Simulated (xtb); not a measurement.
xtb 6.7.1, GFN1-xTB: Ta(O)(NMe2)2(OSiH3) (C[N](C)[Ta](=[O])([O][SiH3])[N](C)C), 25 atoms. The geometry is a generated start, not checked to be a minimum at this level.

```
Property                                                                                                        Value
------------------------  -------------------------------------------------------------------------------------------
method                                                                                                       GFN1-xTB
--acc                                                                                                     1 (default)
--etemp (K)                                                                                             300 (default)
detailed input (--input)  none: ANC optimiser, Lindh (1995) Hessian, microcycle=20, maxdispl=1.0, hlow=0.01 (default)
basis functions                                                                                                    82
valence electrons                                                                                                  62
```

```xyz
25

Ta     0.5877     0.3633    -0.4469
O      1.3303     1.9114    -0.5286
N      0.2609    -0.0252     1.5637
C      1.3402    -0.6918     2.2716
C     -0.3101     1.0213     2.3923
H      2.1802    -0.0064     2.4765
H      0.9813    -1.0773     3.2325
H      1.7028    -1.5339     1.6806
H     -0.6316     0.6115     3.3562
H      0.4201     1.8230     2.5816
H     -1.1751     1.4461     1.8828
N     -1.3077     0.7271    -0.9303
C     -2.2403    -0.3517    -1.1897
C     -1.8551     1.9932    -1.3818
H     -3.2133    -0.1407    -0.7292
H     -2.4053    -0.4905    -2.2683
H     -1.8606    -1.2848    -0.7688
H     -2.0480     1.9768    -2.4630
H     -2.8008     2.2131    -0.8721
H     -1.1362     2.7798    -1.1587
O      1.5329    -1.1601    -1.1075
Si     2.4747    -2.2821    -1.7642
H      3.6237    -2.4927    -0.8736
H      2.8843    -1.8216    -3.0960
H      1.6649    -3.5078    -1.8592
```

Charge 0 and multiplicity 1 are set for this test and not shown to be the ground state.

The structure is relaxed from this start with --opt LEVEL for the levels crude, sloppy, loose, lax, normal, tight, vtight, extreme, once each. Up to the end of the extreme run atoms move by at most 3.6 Å along an axis.

Task: Choose the cheapest level whose final energy lies within 1 meV of that of extreme.

Result: normal: 93 cycles against 122, ending 0.67 meV above.

| level | cycles | energy above the extreme run (meV) | gradient norm (eV/Å) |
|---|---|---|---|
| crude | 4 | 210 | 0.34 |
| sloppy | 9 | 170 | 0.18 |
| loose | 31 | 84 | 0.15 |
| lax | 84 | 2.5 | 0.069 |
| normal | 93 | 0.67 | 0.038 |
| tight | 98 | 0.46 | 0.0062 |
| vtight | 122 | under 0.01 | 0.0010 |
| extreme | 122 | — | 0.0010 |
